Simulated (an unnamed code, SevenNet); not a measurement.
## MoGe2 (I4/mmm, No. 139, 3 atoms in the cell; start mp-10201): properties by level of theory

| level (code) | equilibrium lattice constant a (Å) | c axis length (Å) |
|---|---|---|
| SevenNet-l3i5 | ___ | 8.285 |
| LDA (unnamed code) | ___ | 8.131 |
| PBE (unnamed code) | 3.336 | 8.289 |
| PBEsol (unnamed code) | 3.297 | 8.189 |

Question: Fill in the missing entries.

Answer: 
- SevenNet-l3i5, equilibrium lattice constant a (Å): 3.342
- LDA (unnamed code), equilibrium lattice constant a (Å): 3.276

Caveats: the relaxation could not lower the start's symmetry, so the cell can be a saddle point above a distorted one (SevenNet-l3i5, LDA, PBE, PBEsol). The unnamed code's density-functional and Hartree–Fock values are scalar-relativistic unless marked +SOC, with PAW data made under PBE.

The computed numbers hold no vibrational or temperature effects.

A start named mp-… is a Materials Project structure, which need not be a measured phase.
